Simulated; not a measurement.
Surface energy of the (11-23) surface of hcp Mg in its 1x1 cell, outermost plane spacing 0.59 Å in the ideal cut, worked from total energies, which count from the potentials' own zero.

All values below come from PBE (plane waves to 420 eV, PAW).

Slab: 18 atoms, 10.0 Å thick at the start (thin: gaps and levels are the slab's own); k 7x6x1, smearing 0.1 eV, dipole-corrected; all atoms relaxed; start symmetry kept, larger cells not searched; no spin, no spin-orbit, no U.

| quantity | value |
|---|---|
| slab, Mg18 | -34624.7257 eV |
| bulk cell, Mg2, on the slab's in-plane mesh | -3847.6042 eV |
| area of one face | 39.121 Å² |

**Question.** What surface energy follows, as the mean over the slab's two faces?

**Answer.** the slab holds N = 9 bulk cells, so E(slab) − N·E(bulk) = 3.712 eV. Divided by 2A = 78.24 Å² this is 47.4 meV/Å², and with 1 eV/Å² = 16.02 J/m², γ = 0.76 J/m².
